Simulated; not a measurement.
Input and output of a self-consistent single point for SiF4 (I-43m, 5 atoms in the cell) (unnamed code).

Computed with HSE06, default PAW files made with PBE (plane waves; the unnamed code).

```yaml
crystal:
  lattice:
    - [-2.61171, 2.61171, 2.61171]
    - [2.61171, -2.61171, 2.61171]
    - [2.61171, 2.61171, -2.61171]
  atoms:
    - { symbol: Si, position: [0.00000, 0.00000, 0.00000] }
    - { symbol: F, position: [0.00000, 0.65750, 0.00000] }
    - { symbol: F, position: [0.34250, 0.34250, 0.34250] }
    - { symbol: F, position: [0.65750, 0.00000, 0.00000] }
    - { symbol: F, position: [0.00000, 0.00000, 0.65750] }
```

Reference input (self-consistent single point, DFT, HSE06, plane waves, default PAW files made with PBE): basis.ecutwfc = 420 eV; kpoints.mp_grid.grid = 6 6 6; hamiltonian.xc = hse06; hamiltonian.pseudopotentials = {kind: paw} (the program's default PAW files); scf.occupations.method = fixed. This run's input differs from it in these lines:

Unnamed-code input:
```diff
@@ -15,3 +15,3 @@
 kpoints:
-  mp_grid: { grid: [6, 6, 6] }
+  mp_grid: { grid: [3, 3, 3] }
 hamiltonian:
```

Output (repeated stretches shortened):

```
   [... inner SCF lines left out ...]
SCF 1 stopped early in 2 iterations: F = -3873.745898 eV  dr2 = 2.53e-5
Functional: x = pbe(κ = 0.804, μ = 0.2195149727645171) + 0.25 (exact − pbe) at short range (hse, ω = 0.20786987370883472 Å⁻¹), c = pbe(β = 0.06672455060314922); HSE06 as pw.x's `hse` composes it (authors' and Libxc's form: `xc: wpbeh`)
Exchange kernel: α = 0.2500, screened, ω = 0.2079 Å⁻¹, Wigner–Seitz truncation, v(0) = 999.6892 eV·Å³, q-mesh 3×3×3, nearest image of the exchange supercell L …
SCF 2 stopped early in 7 iterations: F = -3873.776018 eV  dr2 = 4.25e-7
hybrid outer 1: dexx = +1.009e-2 eV, tail = 1.34e-5 eV
Exchange kernel: α = 0.2500, screened, ω = 0.2079 Å⁻¹, Wigner–Seitz truncation, v(0) = 999.6892 eV·Å³, q-mesh 3×3×3, nearest image of the exchange supercell L …
SCF 3 converged in 4 iterations: F = -3873.776313 eV  dr2 = 1.89e-10
hybrid outer 2: dexx = +2.737e-7 eV, tail = 6.80e-9 eV, Δε = 4.75e-4 eV (about 1.07e-5 eV left of the loop's levels), ΔF = 3.74e-3 eV/Å (tail 4.24e-4)
hybrid SCF converged: 2 outer / 11 inner (+2 warm-up), last move |dexx| = 2.74e-7 eV, tail = 6.80e-9 eV
Stability not checked (fock_operator)
Free energy (F): -3873.776313 eV
Frozen-core exchange: fock
Internal energy: -3873.776313 eV  (E = F + TS)
E sigma→0 (E₀):  -3873.776313 eV
Fermi energy:    -4.149688 eV
--- Forces (eV/Å), atoms counted from 1 ---
  atom   1  Si     0.00000000    -0.00000000     0.00000000
  atom   2  F     -0.18755055     0.18755055    -0.18755055
  atom   3  F      0.18755055     0.18755055     0.18755055
  atom   4  F      0.18755055    -0.18755055    -0.18755055
  atom   5  F     -0.18755055    -0.18755055     0.18755055
--- Stress (GPa, compression-positive) ---
        3.580649      -0.000000       0.000000
        0.000000       3.580649       0.000000
       -0.000000      -0.000000       3.580649
  P = ⅓ Tr σ = 3.5806 GPa (35.806 kbar)
  The stress holds the Pulay correction. Without it, at fixed plane waves, as pw.x and ABINIT print it: P = 3.2434 GPa
```

The run converged, with 13 iterations in all over 3 SCF loops. Against the reference run the free energy hardly moves (within 1 meV/atom), the pressure stays at 3.58 GPa, the largest force stays at 0.325 eV/Å and the gap on the mesh goes from 10.447 to 10.57 eV.

The starting cell comes from a database of computed structures (which also holds hypothetical and non-ambient phases and stackings), without a prior relaxation at this level. Its lattice was rescaled by a random factor within 2.5 % of one. With a pressure of about 4 GPa the cell is away from its equilibrium volume at this level. The unnamed code's pressure includes its estimate of the finite-basis (Pulay) stress. Another mesh or the band path of this cell gives a smaller gap, so this value is not converged in the mesh.
